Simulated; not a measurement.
Consider Ti2N in the anti-rutile structure (space group P4_2/mnm, No. 136; a = 4.902 Å, c = 3.003 Å).

Level of theory: PBEsol, without spin-orbit coupling.

Before the change:

| Property | Value |
|---|---|
| Lattice parameter a | 4.902 Å |

It is then changed as follows: cell and atoms relaxed at a pressure of 7.5 GPa.

Question: Estimate the effect on the lattice parameter a.

Answer: The lattice parameter a falls by 0.054 Å, from 4.902 Å to 4.848 Å.

Load acts through the strain it causes; cell and atoms are relaxed under it. No phonon test of stability was made. Competing high-pressure phases were not computed. All final runs are without spin polarisation.
